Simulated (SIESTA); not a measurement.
Input and output of a relaxation of cell and atoms for RhCl₃ (C2/m, 8 atoms in the cell) (SIESTA).

Method of the run: LDA PW92, numerical atomic orbitals DZP, PseudoDojo LDA standard norm-conserving potentials (rewritten from UPF to PSML) run with SIESTA 5.4.2.

```yaml
crystal:
  lattice:
    - [3.00027, -5.19655, 0.00000]
    - [3.00027, 5.19655, 0.00000]
    - [-1.95987, 0.00000, 5.88313]
  atoms:
    - { symbol: Rh, position: [0.16664, 0.83336, 0.00000] }
    - { symbol: Rh, position: [0.83336, 0.16664, 0.00000] }
    - { symbol: Cl, position: [0.92422, 0.57280, 0.22317] }
    - { symbol: Cl, position: [0.07578, 0.42720, 0.77683] }
    - { symbol: Cl, position: [0.42720, 0.07578, 0.77683] }
    - { symbol: Cl, position: [0.57280, 0.92422, 0.22317] }
    - { symbol: Cl, position: [0.77831, 0.77831, 0.77618] }
    - { symbol: Cl, position: [0.22169, 0.22169, 0.22382] }
```

Reference input (self-consistent single point, DFT, LDA PW92, numerical atomic orbitals DZP, PseudoDojo LDA standard norm-conserving potentials (rewritten from UPF to PSML)): XC.functional = LDA; XC.authors = PW92; potentials = PseudoDojo LDA standard; PAO.BasisSize = DZP; PAO.EnergyShift = 0.005 Ry; MeshCutoff = 350 Ry; kgrid.MonkhorstPack = 4 4 3; OccupationFunction = FD; ElectronicTemperature = 10 K; MaxSCFIterations = 150; SCF.Mixer.Method = Pulay; SCF.Mixer.Weight = 0.1. This run's input differs from it in these lines:

```diff
@@ -47,2 +47,7 @@
 Diag.ParallelOverK           true
+MD.TypeOfRun                 FIRE
+MD.Steps                     40
+MD.MaxForceTol               0.02 eV/Ang
+MD.VariableCell              true
+MD.MaxStressTol              0.05 GPa
 WriteForces                  true
```

The program printed (abridged):

```
        iscf     Eharris(eV)        E_KS(eV)     FreeEng(eV)     dDmax    Ef(eV) dHmax(eV)
   scf:    1    -8986.771432    -9042.702870    -9042.702870  0.984423 -3.036613 20.994156
   scf:    2    -9069.292488    -9057.797558    -9057.797558  0.315772 -4.042323 11.604995
   scf:    3    -9064.147958    -9064.006807    -9064.006807  0.359496 -5.263013  0.702148
   scf:    4    -9062.855571    -9063.795766    -9063.795766  0.052997 -5.058158  3.072010
   scf:    5    -9063.162748    -9064.010376    -9064.010376  0.148128 -5.601170  2.046545
   [... 4 lines left out ...]
   scf:   10    -9064.253719    -9064.253718    -9064.253718  0.000077 -5.427490  0.001262
   scf:   11    -9064.253719    -9064.253719    -9064.253719  0.000047 -5.427575  0.000760
   scf:   12    -9064.253719    -9064.253719    -9064.253719  0.000097 -5.427381  0.000301
   scf:   13    -9064.253719    -9064.253719    -9064.253719  0.000007 -5.427363  0.000116
SCF Convergence by DM+H criterion
max |DM_out - DM_in|         :     0.0000068637
max |H_out - H_in|      (eV) :     0.0001162386
SCF cycle converged after 13 iterations

Using DM_out to compute the final energy and forces

siesta: E_KS(eV) =            -9064.2537

siesta: E_KS - E_eggbox =     -9064.2537

siesta: Atomic forces (eV/Ang):
     1    0.000000    0.001534   -0.000000
   [... lines left out ...]
siesta: Pressure (static):        -36.25739124  kBar
siesta: Pressure (total):        -36.25739124  kBar
No target stress found, assuming hydrostatic MD.TargetPressure.
Target stress (kBar)
   [... all steps up to the last left out ...]
outcell: Cell volume (Ang**3)        :    159.1293
        iscf     Eharris(eV)        E_KS(eV)     FreeEng(eV)     dDmax    Ef(eV) dHmax(eV)
siesta: Pressure (static):          2.78443620  kBar
siesta: Pressure (total):          2.78443620  kBar
outcell: Cell volume (Ang**3)        :    159.1293
siesta: FreeEng =     -9064.541714
   [... lines left out ...]
siesta:      7   -0.010485    0.000000   -0.047732
siesta:      8    0.010485    0.000000    0.047732
siesta: ----------------------------------------
siesta:    Tot   -0.000000   -0.000001    0.000000

siesta: Stress tensor (static) (eV/Ang**3):
siesta:    -0.002274   -0.000000    0.000396
siesta:     0.000000   -0.001781    0.000000
siesta:     0.000396   -0.000000   -0.001159

siesta: Constrained stress tensor (static) (eV/Ang**3):
siesta:    -0.002274    0.000000    0.000396
siesta:     0.000000   -0.001781    0.000000
siesta:     0.000396    0.000000   -0.001159

siesta: Cell volume =        159.129310 Ang**3

siesta: Pressure (static):
siesta:                Solid            Molecule  Units
siesta:           0.00001893          0.00003559  Ry/Bohr**3
siesta:           0.00173791          0.00326747  eV/Ang**3
siesta:           2.78443620          5.23507110  kBar
```

The relaxation ended unconverged at its limit of 40 steps, with forces of up to 0.08 eV/Å left. The first pressure in the log (-36.26 kBar) belongs to the starting cell of 183.45 Å³, the last (2.78 kBar) to the final cell of 159.13 Å³.

The starting cell comes from a database of computed structures (which also holds hypothetical and non-ambient phases and stackings), without a prior relaxation at this level. Values carry the incompleteness of an atom-centred basis.

Cost on one core of a shared machine: roughly 10 min.
